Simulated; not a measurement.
Share of the 300 K lattice thermal conductivity of CdCl2 (R-3m; averaged over the three directions, the crystal conducting much better along its layers than across them) carried by phonons below a frequency (relaxation-time populations, LDA functional, plane-wave PAW; third-order constants from a 81-atom supercell out to 5.4 Å, harmonic mesh 6×6×6, k mesh 6×6×6, scattering mesh 15×15×15; their sum is 2.5 W/(m K)). These are populations in the relaxation-time approximation with three-phonon and isotope scattering only; the full solution with coherences gives 2.9 W/(m K) at 300 K. The cell is a database entry relaxed within its symmetry; it need not be the phase found at ambient conditions.

```tsv
ν (THz)	share (%)
0.6	16
1.1	43
1.6	64
2.1	76
2.6	86
3.1	89
3.6	90
4.1	91
4.6	94
5.1	96
5.6	97
6.1	98
6.6	99
7.1	100
```

### Question
Below which frequency is half of the heat carried, and what fraction of the spectrum's width is that?

### Answer
About 1.3 THz, which is 18 % of the highest frequency, 7.3 THz.
